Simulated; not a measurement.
A 216-atom cell of Zr on the Si site in silicon, charge 0, off equilibrium (a step of a relaxation). Method: PBE, PAW (plane waves to 420 eV). Γ-point k-points, no spin polarisation. The relaxation began from host sites, with small random moves.

```
216
Lattice="16.410 0.000 0.000 0.000 16.410 0.000 0.000 0.000 16.410" Properties=species:S:1:pos:R:3 pbc="T T T"
Zr     0.057    -0.007    -0.016
Si     0.023     2.708     2.687
Si     1.375     1.326     1.325
Si     1.367     4.109     4.109
Si     2.728    -0.037     2.782
Si     2.778     2.762     0.032
Si     4.102     1.359     4.100
Si     4.107     4.100     1.375
Si     0.003     0.009     5.471
Si     0.006     2.732     8.211
Si     1.372     1.367     6.830
Si     1.374     4.103     9.566
Si     2.730     0.007     8.203
Si     2.729     2.735     5.477
Si     4.098     1.365     9.580
Si     4.103     4.103     6.846
Si    -0.002    -0.003    10.948
Si     0.024     2.750    13.728
Si     1.369     1.376    12.306
Si     1.372     4.099    15.050
Si     2.745     0.046    13.713
Si     2.732     2.732    10.932
Si     4.097     1.374    15.046
Si     4.098     4.097    12.312
Si     0.006     5.463    -0.002
Si    -0.003     8.210     2.742
Si     1.366     6.844     1.373
Si     1.369     9.565     4.107
Si     2.726     5.470     2.737
Si     2.742     8.210     0.003
Si     4.111     6.840     4.102
Si     4.106     9.570     1.376
Si     0.002     5.466     5.478
Si     0.000     8.205     8.196
Si     1.363     6.836     6.830
Si     1.368     9.569     9.581
Si     2.732     5.478     8.201
Si     2.731     8.211     5.475
Si     4.096     6.831     9.574
Si     4.097     9.578     6.842
Si     0.000     5.466    10.948
Si     0.000     8.205    13.666
Si     1.363     6.830    12.310
Si     1.364     9.578    15.037
Si     2.727     5.468    13.673
Si     2.728     8.206    10.935
Si     4.099     6.839    15.035
Si     4.106     9.580    12.304
Si    -0.008    10.936    -0.002
Si    -0.001    13.683     2.675
Si     1.371    12.301     1.373
Si     1.368    15.034     4.102
Si     2.728    10.935     2.735
Si     2.696    13.633     0.019
Si     4.108    12.302     4.108
Si     4.109    15.043     1.362
Si    -0.008    10.935     5.469
Si     0.005    13.679     8.212
Si     1.370    12.306     6.846
Si     1.366    15.034     9.572
Si     2.729    10.939     8.198
Si     2.736    13.682     5.476
Si     4.098    12.315     9.572
Si     4.106    15.034     6.838
Si     0.004    10.932    10.939
Si     0.050    13.707    13.668
Si     1.361    12.308    12.301
Si     1.329    15.006    15.014
Si     2.740    10.940    13.682
Si     2.736    13.678    10.932
Si     4.106    12.310    15.050
Si     4.112    15.042    12.307
Si     5.478    -0.003     0.002
Si     5.468     2.732     2.743
Si     6.835     1.359     1.370
Si     6.840     4.094     4.101
Si     8.200     0.007     2.733
Si     8.197     2.733     0.002
Si     9.565     1.363     4.101
Si     9.579     4.098     1.363
Si     5.466    -0.003     5.463
Si     5.473     2.727     8.201
Si     6.844     1.371     6.843
Si     6.836     4.111     9.576
Si     8.212    -0.001     8.200
Si     8.200     2.728     5.468
Si     9.564     1.366     9.569
Si     9.581     4.104     6.838
Si     5.466     0.008    10.939
Si     5.461     2.735    13.674
Si     6.840     1.370    12.316
Si     6.829     4.104    15.045
Si     8.209     0.003    13.668
Si     8.206     2.744    10.940
Si     9.568     1.371    15.050
Si     9.568     4.110    12.309
Si     5.473     5.478     0.000
Si     5.474     8.210     2.741
Si     6.832     6.837     1.361
Si     6.835     9.577     4.095
Si     8.205     5.468     2.726
Si     8.208     8.206     0.009
Si     9.566     6.832     4.106
Si     9.575     9.564     1.367
Si     5.463     5.475     5.474
Si     5.470     8.206     8.214
Si     6.845     6.833     6.835
Si     6.839     9.581     9.571
Si     8.208     5.473     8.213
Si     8.203     8.214     5.469
Si     9.567     6.837     9.580
Si     9.581     9.571     6.839
Si     5.472     5.476    10.947
Si     5.474     8.208    13.682
Si     6.831     6.842    12.303
Si     6.844     9.571    15.037
Si     8.212     5.473    13.670
Si     8.206     8.197    10.936
Si     9.572     6.837    15.052
Si     9.581     9.571    12.306
Si     5.478    10.940     0.004
Si     5.463    13.673     2.729
Si     6.829    12.311     1.369
Si     6.843    15.049     4.105
Si     8.207    10.932     2.740
Si     8.205    13.675     0.009
Si     9.567    12.311     4.096
Si     9.564    15.042     1.365
Si     5.471    10.936     5.462
Si     5.472    13.681     8.199
Si     6.841    12.301     6.842
Si     6.843    15.044     9.579
Si     8.207    10.947     8.200
Si     8.210    13.676     5.462
Si     9.580    12.303     9.574
Si     9.579    15.040     6.843
Si     5.474    10.935    10.946
Si     5.464    13.674    13.668
Si     6.846    12.308    12.310
Si     6.846    15.043    15.040
Si     8.208    10.933    13.679
Si     8.198    13.670    10.938
Si     9.576    12.301    15.037
Si     9.578    15.046    12.301
Si    10.931     0.002     0.000
Si    10.943     2.730     2.728
Si    12.311     1.376     1.368
Si    12.315     4.107     4.106
Si    13.685    -0.057     2.718
Si    13.674     2.790     0.024
Si    15.039     1.370     4.095
Si    15.044     4.104     1.359
Si    10.942     0.007     5.465
Si    10.946     2.738     8.199
Si    12.315     1.367     6.832
Si    12.301     4.100     9.578
Si    13.670    -0.005     8.200
Si    13.669     2.741     5.474
Si    15.039     1.368     9.581
Si    15.046     4.105     6.830
Si    10.933    -0.005    10.939
Si    10.939     2.742    13.680
Si    12.313     1.374    12.310
Si    12.313     4.096    15.041
Si    13.726    -0.015    13.704
Si    13.670     2.741    10.936
Si    15.028     1.360    15.100
Si    15.034     4.103    12.304
Si    10.947     5.476     0.001
Si    10.939     8.203     2.726
Si    12.313     6.844     1.364
Si    12.301     9.579     4.103
Si    13.677     5.471     2.726
Si    13.679     8.208    -0.007
Si    15.049     6.831     4.104
Si    15.037     9.575     1.374
Si    10.945     5.465     5.476
Si    10.935     8.211     8.200
Si    12.306     6.831     6.843
Si    12.308     9.564     9.575
Si    13.671     5.475     8.211
Si    13.670     8.212     5.468
Si    15.049     6.835     9.567
Si    15.051     9.570     6.837
Si    10.947     5.471    10.946
Si    10.946     8.212    13.674
Si    12.309     6.840    12.299
Si    12.310     9.571    15.034
Si    13.679     5.474    13.682
Si    13.670     8.198    10.940
Si    15.047     6.840    15.035
Si    15.038     9.575    12.300
Si    10.933    10.940    -0.005
Si    10.940    13.667     2.740
Si    12.300    12.306     1.363
Si    12.302    15.039     4.097
Si    13.684    10.939     2.734
Si    13.637    13.628    -0.004
Si    15.035    12.312     4.100
Si    15.091    15.014     1.347
Si    10.936    10.938     5.462
Si    10.938    13.679     8.197
Si    12.314    12.312     6.842
Si    12.304    15.040     9.581
Si    13.684    10.941     8.206
Si    13.672    13.667     5.467
Si    15.037    12.315     9.573
Si    15.036    15.048     6.835
Si    10.942    10.949    10.941
Si    10.938    13.670    13.668
Si    12.301    12.304    12.302
Si    12.310    15.051    15.040
Si    13.675    10.940    13.684
Si    13.670    13.682    10.940
Si    15.035    12.307    15.047
Si    15.036    15.037    12.309
```

Problem. Which atoms (counted from 1) feel the largest forces, and how much energy is released by the end of this relaxation?

Solution. 
| atom | Fx | Fy | Fz | size (eV/Å) |
|---|---|---|---|---|
| Si3 | 2.86 | 2.68 | 2.83 | 4.83 |
| Si68 | 2.86 | -1.84 | -1.81 | 3.85 |
| Si167 | -1.90 | 2.25 | -1.90 | 3.50 |
| Si200 | -2.56 | -1.70 | 1.39 | 3.37 |
| Si66 | -0.95 | -0.77 | -0.37 | 1.28 |
| Si50 | 0.21 | -0.34 | 0.91 | 1.00 |
Relaxation lowers the energy by 2.29 eV.
